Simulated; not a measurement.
# F on the 1x1 (100) surface of rock-salt TiC (cut with top plane C + Ti), one in a 2x1 cell, started at the site 'bridge C-Ti (span 2.2 Å)'

Host crystal: rock-salt TiC, a metal or without a clear band gap (PBE).

The numbers are results of PBE (plane waves to 420 eV, PAW), not measurements.

Slab: 17 atoms, 6.6 Å thick at the start under the adsorbate (thin: gaps and levels are the slab's own); k 5x10x1, smearing 0.1 eV, dipole-corrected; 8 atoms held, the rest relaxed; no symmetry held; no spin, no spin-orbit, no U, no dispersion correction. At the end it is bonded to Ti. In PBE it is, or lies within 0.03 eV of, the lowest of the starts that converged.

```yaml
adsorption energy against ½ F2(g): -2.68 eV
work_function_of_the_top_face: 7.16 eV
change_of_the_work_function: 2.71 eV
change_of_the_step_from_the_bottom_to_the_top_vacuum_level_against_the_clean_slab: 2.57 eV
energy_released_by_relaxation: 1.25 eV
height of the binding atom over the mean of the host atoms within 0.3 Å of the top one: 1.942 Å
nearest_host_atoms_of_the_binding_atom: Ti at 1.78 Å, C at 2.98 Å, C at 2.99 Å
largest_move_of_a_host_atom: 0.32 Å
note: in the relaxation the adsorbate left its starting site by 1.1 Å
cost: around 18 core-minutes (rough)
```

A negative adsorption energy means that the adsorbate is more stable on the surface than in its reference.
